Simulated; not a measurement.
## Bi (Pmma, No. 51, 2 atoms in the cell; start mp-1096851; another form than the element's usual one): properties by level of theory

| level (code) | bulk modulus (GPa) | cohesive energy (eV/atom) |
|---|---|---|
| LDA | 54.1 | 3.45 |
| PBEsol | 41.8 | ___ |
| r²SCAN | 51.0 | 2.22 |

What belongs in the gaps?


- PBEsol, cohesive energy (eV/atom): 2.88

Caveats: the bulk modulus is −V dP/dV from two cells at ±2 % in volume, whose shape and atoms relaxed under LDA and PBEsol but stayed those of the uniformly scaled equilibrium cell under r²SCAN, so that r²SCAN's value lacks the softening by internal relaxation that the other two include; the relaxation could not lower the start's symmetry, so the cell can be a saddle point above a distorted one (LDA, PBEsol, r²SCAN). The program's density-functional and Hartree–Fock values are scalar-relativistic unless marked +SOC, with PAW data made under PBE.

Unless a cell is named, each level is at its own relaxed cell (LDA 32.60, PBEsol 33.33, r²SCAN 34.42 Å³/atom).

Free atoms are spin-polarised, in the lowest state found; at levels without +SOC their spin–orbit coupling is left out.

The computed numbers hold no vibrational or temperature effects.

A start named mp-… is a Materials Project structure, which need not be a measured phase.
